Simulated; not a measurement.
For GeSe (model structure, from the NiAs type, P6₃/mmc, No. 194), PBE (PAW) gives:

| Property | Value |
|---|---|
| lattice constant a | 3.935 Å |
| c axis length | 6.940 Å |
| cohesive energy | 3.32 eV/atom |

**Question.** What does PBE-D3(BJ) (PAW) give for the same quantities?

**Answer.** 
- lattice constant a: 3.857 Å (drops by 2.0 %)
- lattice parameter c: 6.912 Å (decreases by 0.4 %)
- cohesive energy: 3.66 eV/atom (increases by 0.34 eV/atom)

Changes are worked out from the printed values. The PBE-D3(BJ) run warned that an interatomic distance lies near a switch of the dispersion term, which can move the relaxed cell.

Unless a cell is named, each level is at its own relaxed cell (PBE 23.26, PBE-D3(BJ) 22.26 Å³/atom).

The program's density-functional and Hartree–Fock values are scalar-relativistic unless marked +SOC, with PAW data made under PBE.

A model structure was made by putting elements into a prototype or built by hand; it is no filed structure, need not be a known phase, and can be a saddle point held by its symmetry.
